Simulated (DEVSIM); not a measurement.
Device: TiN/AlN/n-Ge capacitor, at 300 K.

| layer (left to right) | material | thickness (nm) | Nd (cm⁻³) |
|---|---|---|---|
| 1 | AlN | 6.70 | - |
| 2 | Ge | 4100 | 2.1e16 |

Metal gate on the left, work function 4.7 eV. Fixed charge at the semiconductor interface -8.4e10 cm⁻² (in units of +e); no interface traps.

This is a model device: material constants are rounded textbook-type values typed into the input, and sizes, dopings and lifetimes were drawn at random. Values at 300 K; Nc and Nv go as T^1.5, mobilities as T to minus their exponent, the gap by Varshni's rule with the affinity fixed.

```tsv
parameter	AlN	Ge
gap (eV)	6.1	0.664
affinity (eV)	1.9	4
permittivity	8.5	16
Nc (cm⁻³)	-	1.04e19
Nv (cm⁻³)	-	6e18
Varshni α (eV/K)	-	0.000477
Varshni β (K)	-	235
```

Model (solved in DEVSIM): 1D Poisson equation in equilibrium, Boltzmann statistics, complete ionisation; no quantum confinement or tunnelling. Metal contacts follow the ideal Schottky-Mott rule: no Fermi-level pinning, no interface dipoles.

Base results: flat-band voltage (V) 0.55; minimum of the low-frequency capacitance (μF/cm²) 0.0946; threshold voltage (band bending 2φF) (V) 0.14; capacitance of the dielectric stack (μF/cm²) 1.12.

Question: What follows from this one change: interface trap density 0 → 2e+12 cm^-2 eV^-1?

Answer: flat-band voltage 0.55 → 0.60 V; minimum of the low-frequency capacitance 0.0946 → 0.307 μF/cm²; threshold voltage (band bending 2φF) 0.14 → 0.09 V; capacitance of the dielectric stack little changed (1.12 μF/cm²).

Question: What follows from this one change: fixed charge -8.4e+10 → -8.64e+11 cm^-2?

Answer: flat-band voltage 0.55 → 0.66 V; minimum of the low-frequency capacitance little changed (0.0936 μF/cm²); threshold voltage (band bending 2φF) 0.14 → 0.25 V; capacitance of the dielectric stack little changed (1.12 μF/cm²).

Question: What follows from this one change: temperature 300 → 450 K?

Answer: flat-band voltage 0.55 → 0.45 V; minimum of the low-frequency capacitance 0.0946 → 0.226 μF/cm²; threshold voltage (band bending 2φF) 0.14 → 0.32 V; capacitance of the dielectric stack little changed (1.12 μF/cm²).

Question: What follows from this one change: AlN thickness 0.0067 → 0.0027 μm?

Answer: flat-band voltage little changed (0.54 V); minimum of the low-frequency capacitance 0.0946 → 0.0980 μF/cm²; threshold voltage (band bending 2φF) 0.14 → 0.17 V; capacitance of the dielectric stack 1.12 → 2.79 μF/cm².
